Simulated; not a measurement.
## CdSe: element substitutions

Start from CdSe in the wurtzite structure (space group P6_3mc, No. 186; a = 4.340 Å, c = 7.078 Å).

Each row replaces one element on all its sites; cell and atoms are relaxed.

Method: r2SCAN, spin-orbit coupling left out.

```tsv
case	band gap	shortest interatomic distance
base	1.11 eV	2.655 Å
Cd → Si	0.20 eV	2.442 Å
Se → W	zero	2.642 Å
Se → Rh	zero	2.610 Å
```

Spin-orbit coupling, missing from the scalar runs, can matter with W. No phonon test of stability was made. As relaxed here, SiSe, CdW and CdRh are hypothetical phases, not in the database extracts checked. All final runs are without spin polarisation. SiSe, CdW (to P6_3/mmc) and CdRh (to P6_3/mmc) changed shape or symmetry markedly on relaxing and may have left the parent's structure type. CdRh has a high density of states at the Fermi level and may be magnetic at this level. The zero or small gap of SiSe can change with the level of theory.
